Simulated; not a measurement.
Base system: CsPbCl3 in the cubic perovskite structure (space group Pm-3m, No. 221).

```
CsPbCl3
1.0
    5.73561     0.00000     0.00000
    0.00000     5.73561     0.00000
    0.00000     0.00000     5.73561
Cs Pb Cl
1 1 3
Cartesian
  0.00000   0.00000   0.00000
  2.86780   2.86780   2.86780
  2.86780   0.00000   2.86780
  0.00000   2.86780   2.86780
  2.86780   2.86780   0.00000
```

Cartesian axes are those of the cell as printed.

Method: PBE (plane waves to 420 eV, PAW, spin-orbit coupling left out).

Base values:

| Item | Value |
|---|---|
| Band gap | 2.21 eV |
| Volume per atom | 37.74 Å³ |

Now apply this change: biaxial strain −1.20 %, plane normal [001], relaxed out of plane (Cartesian); in-plane vectors clamped, the third vector and the atoms free.

Problem. What does the calculation give for the band gap, volume per atom and energy relative to the base after the change?

Solution. The band gap decreases by 0.15 eV to 2.06 eV; the volume per atom decreases by 0.75 Å³ to 36.99 Å³; the energy increases by 1.9 meV/atom.

With Pb present, leaving out spin-orbit coupling can change the band edges. No phonon test of stability was made. Many cubic perovskites are stable only at high temperature; tilts and polar distortions were not tested. This is not the structure that CsPbCl3 has at room temperature and ambient pressure.

The program is a code for electronic structure.
